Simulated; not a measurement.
Start of a relaxation of ZrS2 on ZrS2 (ZrS2 octahedral (1T); facing atoms over hollows or bridges):

```
CELL_PARAMETERS angstrom
      3.64892     0.00000     0.00000
     -1.82446     3.16006     0.00000
      0.00000     0.00000    26.90000
ATOMIC_POSITIONS crystal
  S  0.66667 0.33333 0.33457
  Zr 0.00000 0.00000 0.38848
  S  0.33333 0.66667 0.44238
  S  0.66667 0.33333 0.55762
  Zr 0.00000 0.00000 0.61152
  S  0.33333 0.66667 0.66543
```

Level of theory: PBE+D3(BJ) (plane waves to 420 eV, PAW). Spin–orbit coupling is left out. Its k-point mesh 9×9×1, Fermi–Dirac width 0.01 eV. A dipole correction is on.

Held fixed: the whole cell; free forces relaxed under 0.012 eV/Å.

**Question.** What does it relax into, and how much energy is released?

**Answer.** The energy falls by 0.017 eV, and the end has space group P-3m1, which the start had and the run cannot lower; the largest move of an atom within the cell is 0.134 Å (S4).

```
CELL_PARAMETERS angstrom
      3.64892     0.00000     0.00000
     -1.82446     3.16006     0.00000
      0.00000     0.00000    26.90000
ATOMIC_POSITIONS crystal
  S  0.66667 0.33333 0.33908
  Zr 0.00000 0.00000 0.39328
  S  0.33333 0.66667 0.44738
  S  0.66667 0.33333 0.55262
  Zr 0.00000 0.00000 0.60672
  S  0.33333 0.66667 0.66092
```
